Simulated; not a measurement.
An input (Kohn–Sham DFT with the PBEsol functional, run with PAW and 420 eV plane waves, spin-orbit coupling left out):

Input:
```yaml
crystal:
  lattice:
    - [7.4529696025, 0, 0]
    - [0, 4.7872528436, 0.0196277367]
    - [0, 0.0366412052, 8.9368793273]
  atoms:
    - { symbol: Ca, position: [0.3425380286, 0.75, 0.0744340263] }
    - { symbol: Ca, position: [0.6574619714, 0.25, 0.9255659737] }
    - { symbol: Ca, position: [0.1574619714, 0.25, 0.5744340263] }
    - { symbol: Ca, position: [0.8425380286, 0.75, 0.4255659737] }
    - { symbol: Ca, position: [0.0193772164, 0.25, 0.18121199] }
    - { symbol: Ca, position: [0.9806227836, 0.75, 0.81878801] }
    - { symbol: Ca, position: [0.4806227836, 0.75, 0.68121199] }
    - { symbol: Ca, position: [0.5193772164, 0.25, 0.31878801] }
    - { symbol: Si, position: [0.7516944969, 0.25, 0.604398601] }
    - { symbol: Si, position: [0.2483055031, 0.75, 0.395601399] }
    - { symbol: Si, position: [0.7483055031, 0.75, 0.104398601] }
    - { symbol: Si, position: [0.2516944969, 0.25, 0.895601399] }
basis: { ecutwfc: 420, ecutrho_ratio: 4, xc_grid: 2, fft_grid_basis: typed }
kpoints: { mp_grid: { grid: [4, 6, 3] } }
hamiltonian:
  xc: pbesol
  dispersion: none
  pseudopotentials: { kind: paw }
scf: { occupations: { method: fermi_dirac, width: 0.05 }, convergence: { dr2_threshold: 0.0000000012 } }
relax: { f_tol: 0.005, max_steps: 50 }
output: { forces: true, stress: true }
checkpoint: { write: state.ck, write_every: 1000 }
```

### Question
Which symmetry and how many k-points will the program report, and about how many plane waves at Γ?

### Answer
Space group P21/c (ITA 14) with 4 operations, k-points 30 of 72, and 6195 plane waves at Γ.

The cells carry an imposed strain or load. Stability against distortions was not tested. The cell was made from Ca2Si (space group Pnma, No. 62; a cell from a computed database, its experimental status unchecked) by this change: tensor shear ε_yz = +0.41 %.
